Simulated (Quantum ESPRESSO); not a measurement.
Quantum ESPRESSO is run on a (001) slab of GeSe (cut from a parent of space group no. 62; 16 atoms in the cell), and the run fails. The aim is a self-consistent single point with DFT, PBE, plane waves, PSlibrary ultrasoft (PBE) pseudopotentials.

This input was run:

```fortran
&control
 calculation = 'scf',
 prefix = 'gese',
 outdir = './out',
 pseudo_dir = './',
 tprnfor = .true.,
 tefield = .true.,
 dipfield = .true.,
/
&system
 ibrav = -12,
 celldm(1) = 20.8858124883,
 celldm(2) = 0.336458777434,
 celldm(3) = 2.248021587551,
 celldm(5) = 0.000000000000,
 nat = 16,
 ntyp = 2,
 ecutwfc = 30,
 ecutrho = 180,
 occupations = 'smearing',
 smearing = 'marzari-vanderbilt',
 deguass = 0.0073499,
 edir = 3,
 emaxpos = 0.970,
 eopreg = 0.05,
 eamp = 0.0,
/
&electrons
 conv_thr = 1.0d-9,
 mixing_beta = 0.4,
/
ATOMIC_SPECIES
Ge    72.6300  Ge.pbe-n-rrkjus_psl.1.0.0.UPF
Se    78.9710  Se.pbe-n-rrkjus_psl.1.0.0.UPF
ATOMIC_POSITIONS crystal
Ge    0.1291000000   -0.2500000000    0.3219860000
Ge    0.8709000000   -0.7500000000    0.4650400000
Ge    0.3709000000   -0.7500000000    0.4158530000
Ge    0.6291000000   -0.2500000000    0.3711730000
Ge    0.1291000000   -0.2500000000    0.5097200000
Ge    0.8709000000   -0.7500000000    0.6527700000
Ge    0.3709000000   -0.7500000000    0.6035870000
Ge    0.6291000000   -0.2500000000    0.5589030000
Se    0.8492800000   -0.2500000000    0.3964170000
Se    0.1507200000   -0.7500000000    0.3906090000
Se    0.6507200000   -0.7500000000    0.4902840000
Se    0.3492800000   -0.2500000000    0.4844760000
Se    0.8492800000   -0.2500000000    0.5841510000
Se    0.1507200000   -0.7500000000    0.5783430000
Se    0.6507200000   -0.7500000000    0.6780140000
Se    0.3492800000   -0.2500000000    0.6722060000
K_POINTS automatic
1 3 1  0 0 0
```

Output (repeated stretches shortened):

```
     This program is part of the open-source Quantum ESPRESSO suite
     for quantum simulation of materials; please cite

 %%%%%%%%%%%%%%%%%%%%%%%%%%%%%%%%%%%%%%%%%%%%%%%%%%%%%%%%%%%%%%%%%%%%%%%%%%%%%%
     Error in routine  read_namelists (1):
      bad line in namelist &system: " deguass = 0.0073499," (error could be in the previous line)
 %%%%%%%%%%%%%%%%%%%%%%%%%%%%%%%%%%%%%%%%%%%%%%%%%%%%%%%%%%%%%%%%%%%%%%%%%%%%%%

     stopping ...
```

Question: From the messages shown, name the fault and mend the input.

Answer: The fault is a keyword that the program does not know. The program does not know a key of this name. To fix it, use the program's own name for the key. The program stopped before any SCF iteration.

An input that runs soundly differs in these lines (not the only fix; some lines may just follow from the change or write a value another way):
```diff
- deguass = 0.0073499,
+ degauss = 0.0073499,
```

With that input, the run converged in 23 iterations: free energy E − TS -3547.3529 eV; largest force (vector length) 1.260 eV/Å (DFT, PBE, plane waves, PSlibrary ultrasoft (PBE) pseudopotentials).

On the sound input: the starting cell comes from a database of computed structures (which also holds hypothetical and non-ambient phases and stackings), without a prior relaxation at this level. The slab is cut from that crystal, and its faces are unrelaxed. Its lattice was rescaled in the plane by a random factor within 2.5 % of one. Spin polarisation is off, though cut faces can carry moments. Forces in this geometry exceed 1 eV/Å.
